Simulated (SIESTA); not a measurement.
Input and output of a self-consistent single point for BaCd2P2 (P-3m1, 5 atoms in the cell) (SIESTA).

Method: GGA PBEsol, numerical atomic orbitals DZP, PseudoDojo PBEsol standard norm-conserving potentials (rewritten from UPF to PSML) (SIESTA).

```xyz
5
Lattice="4.3950 0.0000 0.0000 -2.1975 3.8062 0.0000 0.0000 0.0000 7.5425" Properties=species:S:1:pos:R:3 pbc="T T T"
Ba     0.0000     0.0000     0.0000
Cd     2.1975     1.2687     2.7884
Cd     0.0000     2.5375     4.7541
P      2.1975     1.2687     5.5179
P      0.0000     2.5375     2.0246
```

Reference input (self-consistent single point, DFT, LDA PW92, numerical atomic orbitals DZP, PseudoDojo LDA standard norm-conserving potentials (rewritten from UPF to PSML)): XC.functional = LDA; XC.authors = PW92; potentials = PseudoDojo LDA standard; PAO.BasisSize = DZP; PAO.EnergyShift = 0.01 Ry; MeshCutoff = 300 Ry; kgrid.MonkhorstPack = 5 5 3; OccupationFunction = FD; ElectronicTemperature = 10 meV; MaxSCFIterations = 150; SCF.Mixer.Method = Pulay; SCF.Mixer.Weight = 0.1. This run's input differs from it in these lines:

```diff
@@ -1,2 +1,2 @@
-# files in the folder: Ba.psml Cd.psml P.psml (PseudoDojo LDA standard)
+# files in the folder: Ba.psml Cd.psml P.psml (PseudoDojo PBEsol standard)
 SystemName  Ba(CdP)2
@@ -26,4 +26,4 @@
 
-XC.functional                LDA
-XC.authors                   PW92
+XC.functional                GGA
+XC.authors                   PBEsol
 PAO.BasisSize                DZP
```

Output, abridged:

```
        iscf     Eharris(eV)        E_KS(eV)     FreeEng(eV)     dDmax    Ef(eV) dHmax(eV)
   scf:    1   -10628.670242   -10660.426456   -10660.426456  1.480583 -3.302453 16.285545
   scf:    2   -10671.615374   -10666.460962   -10666.460962  0.120503 -3.414770 10.925000
   scf:    3   -10673.106092   -10671.002642   -10671.002642  0.247412 -3.640891  1.870647
   scf:    4   -10671.071469   -10671.184307   -10671.184307  0.126117 -3.433255  1.495621
   scf:    5   -10671.295349   -10671.289345   -10671.289345  0.050155 -3.462358  0.389095
   [... 4 lines left out ...]
   scf:   10   -10671.299040   -10671.298988   -10671.298988  0.002386 -3.471497  0.001935
   scf:   11   -10671.298988   -10671.298988   -10671.298988  0.000169 -3.470710  0.000277
   scf:   12   -10671.298988   -10671.298988   -10671.298988  0.000033 -3.470429  0.001160
   scf:   13   -10671.298988   -10671.298988   -10671.298988  0.000043 -3.470740  0.000010
SCF Convergence by DM+H criterion
max |DM_out - DM_in|         :     0.0000427096
max |H_out - H_in|      (eV) :     0.0000097146
SCF cycle converged after 13 iterations

Using DM_out to compute the final energy and forces

siesta: E_KS(eV) =           -10671.2990

siesta: E_KS - E_eggbox =    -10671.2990

siesta: Atomic forces (eV/Ang):
     1   -0.000000    0.000000    0.000000
     2   -0.000044    0.000026    0.361217
     3    0.000044   -0.000026   -0.361217
     4    0.000003   -0.000001   -0.128162
     5   -0.000003    0.000001    0.128162
   Tot   -0.000000    0.000000    0.000000
   Max    0.361217
   Res    0.139954    sqrt( Sum f_i^2 / 3N )
   Max    0.361217    constrained

Stress tensor Voigt[x,y,z,yz,xz,xy] (kbar):       14.64       14.73       12.51        0.00       -0.00        0.08
   [... lines left out ...]
siesta: FreeEng =    -10671.298988
siesta: Cell volume =        126.175047 Ang**3
siesta:         -13.95783770         -9.05692032  kBar
   [... lines left out ...]
   5  5.675   1.517   0.087   1.382   1.506   1.382  -0.105  -0.151  -0.105
              0.036   0.030   0.031   0.030   0.036

mulliken: Qtot =       60.000

Mulliken Atomic Populations:
Atom #   charge [q] valence [e]  Species
     1     0.716239    9.283761  Ba
     2     0.317051   19.682949  Cd
     3     0.317051   19.682949  Cd
     4    -0.675171    5.675171  P
     5    -0.675171    5.675171  P
 Total    -0.000000
```

The run converged in 13 iterations. Against the reference run the pressure goes from -3.54 to -1.40 GPa, the largest force hardly changes (0.371 to 0.361 eV/Å) and the gap on the mesh goes from 0.594 to 0.698 eV.

The starting cell comes from a database of computed structures (which also holds hypothetical and non-ambient phases and stackings), without a prior relaxation at this level. Its lattice was rescaled by a random factor within 2.5 % of one. Values carry the incompleteness of an atom-centred basis. The basis of the alkali or alkaline-earth atoms may lack their empty d shell, which can raise the gap.

Cost on one core of a shared machine: roughly 40 s.
